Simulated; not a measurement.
A run: HfO2 with a change (tensor shear ε_yz = −3.62 %); PBE/PAW, scalar-relativistic without spin-orbit coupling, earlier PAW set.

Input:

Input:
```yaml
crystal:
  lattice:
    - [0, 2.4567869885, 2.4567869885]
    - [2.5490630717, -0.0922760832, 2.5490630717]
    - [2.5490630717, 2.5490630717, -0.0922760832]
  atoms:
    - { symbol: Hf, position: [0, 0, 0] }
    - { symbol: O, position: [0.25, 0.25, 0.25] }
    - { symbol: O, position: [0.75, 0.75, 0.75] }
basis: { ecutwfc: 420, ecutrho_ratio: 4, xc_grid: 2, fft_grid_basis: typed }
kpoints: { mp_grid: { grid: [11, 11, 11] } }
hamiltonian:
  xc: pbe
  dispersion: none
  pseudopotentials: { paw: { folder: ./paw }, kind: paw }
scf: { occupations: { method: fermi_dirac, width: 0.05 }, convergence: { dr2_threshold: 0.0000000003 } }
relax: { f_tol: 0.005, max_steps: 50 }
output: { forces: true, stress: true }
checkpoint: { write: state.ck, write_every: 1000 }
```

Output (explanatory and most iteration lines left out):

```
Relaxation: its limit of steps is 50 (relax.max_steps)
Pseudopotential: Hf, paw, valence charge 26
Pseudopotential: O, paw, valence charge 6
Crystal: 3 atoms, lattice volume = 33.083 Å³
Basis set: ecut = 420 eV, 647 PW (Γ), exchange–correlation on 48×50×50 points (8 copies of the dense FFT grid, shifted against one another)
Bands: 23, of which v1, the nominal top of the filled ones, is band 19 counted from 1 (18 counted from 0)
Symmetry: 8 space group operations
Space group: Immm (ITA 71), of the structure as read, at distance tolerance 3.2e-5 Å
k-points: 216 of 1331
Functional: x = pbe(κ = 0.804, μ = 0.2195149727645171), c = pbe(β = 0.06672455060314922)
SCF iter   1: F=—  HF=-16862.711271 eV  |F-HF|=—  |Δ(HF+E_count)|=         —  Δρ=8.55e-2  dr2=1.79e0  ethr=3.10e-3  ⟨swp⟩=4.9  Hψ=18698  notcnv=0
SCF iter   2: F=—  HF=-16862.211728 eV  |F-HF|=—  |Δ(HF+E_count)|=   5.00e-1  Δρ=2.90e-2  dr2=1.44e-1  ethr=3.10e-3  ⟨swp⟩=2.4  Hψ=11743  notcnv=0
SCF 1 converged in 9 iterations: F = -16862.207928 eV  dr2 = 3.67e-11
relax step   1: F+E_penalty+E_count = -16862.20792812 eV  Δ(F+E_penalty+E_count) = +0.000e0 eV  max|allowed force component| = 4.930e-1 eV/Å  Δτ_max = 0.0000 Å  (9 SCF iters, accepted)
Crystal: 3 atoms, lattice volume = 33.083 Å³
SCF iter   1: F=—  HF=-16862.220870 eV  |F-HF|=—  |Δ(HF+E_count)|=         —  Δρ=2.62e-3  dr2=1.81e-3  ethr=4.69e-6  ⟨swp⟩=2.0  Hψ=18541  notcnv=0
SCF iter   2: F=—  HF=-16862.220444 eV  |F-HF|=—  |Δ(HF+E_count)|=   4.26e-4  Δρ=1.19e-3  dr2=1.99e-4  ethr=4.69e-6  ⟨swp⟩=2.0  Hψ=6251  notcnv=0
SCF 2 converged in 7 iterations: F = -16862.220533 eV  dr2 = 1.77e-10
relax step   2: F+E_penalty+E_count = -16862.22053319 eV  Δ(F+E_penalty+E_count) = -1.261e-2 eV  max|allowed force component| = 4.682e-2 eV/Å  Δτ_max = 0.0283 Å  (7 SCF iters, accepted)
Crystal: 3 atoms, lattice volume = 33.083 Å³
SCF iter   1: F=—  HF=-16862.220581 eV  |F-HF|=—  |Δ(HF+E_count)|=         —  Δρ=2.29e-4  dr2=1.35e-5  ethr=3.61e-7  ⟨swp⟩=2.1  Hψ=12157  notcnv=0
SCF iter   2: F=—  HF=-16862.220646 eV  |F-HF|=—  |Δ(HF+E_count)|=   6.49e-5  Δρ=1.04e-4  dr2=1.54e-6  ethr=3.56e-8  ⟨swp⟩=2.0  Hψ=7846  notcnv=0
SCF 3 converged in 6 iterations: F = -16862.220648 eV  dr2 = 1.12e-10
relax step   3: F+E_penalty+E_count = -16862.22064790 eV  Δ(F+E_penalty+E_count) = -1.147e-4 eV  max|allowed force component| = 1.563e-4 eV/Å  Δτ_max = 0.0025 Å  (6 SCF iters, accepted)
SCF converged after 6 iterations
Free energy (F): -16862.220648 eV
Internal energy: -16862.220648 eV  (E = F + TS)
E sigma→0 (E₀):  -16862.220648 eV
Fermi energy:    16.417114 eV
--- Forces (eV/Å), atoms counted from 1 ---
  atom   1  Hf    -0.00000000     0.00000000     0.00000000
  atom   2  O      0.00015626     0.00000000     0.00000000
  atom   3  O     -0.00015626    -0.00000000    -0.00000000
--- Stress (GPa, compression-positive) ---
        0.603431       0.000000      -0.000000
        0.000000       0.782416       4.876474
       -0.000000       4.876474       0.782416
  P = ⅓ Tr σ = 0.7228 GPa (7.228 kbar)
--- Relaxed structure (3 steps of the walk, 3 accepted, 0 SCFs on fresh bases) ---
  atoms:
    - { symbol: Hf, position: [2.835557332214709e-20, -2.835557332214712e-20, -2.8355573322147e-20] }
    - { symbol: O, position: [0.24493827380934813, 0.25506172619065187, 0.25506172619065187] }
    - { symbol: O, position: [0.7550617261906519, 0.7449382738093481, 0.7449382738093477] }
```

Spin-orbit coupling, missing from the scalar runs, can matter with Hf. The cells carry an imposed strain or load. Stability against distortions was not tested. The cell was made from HfO2 in the fluorite structure (space group Fm-3m, No. 225) by this change: tensor shear ε_yz = −3.62 %. This is not the structure that HfO2 has at room temperature and ambient pressure.
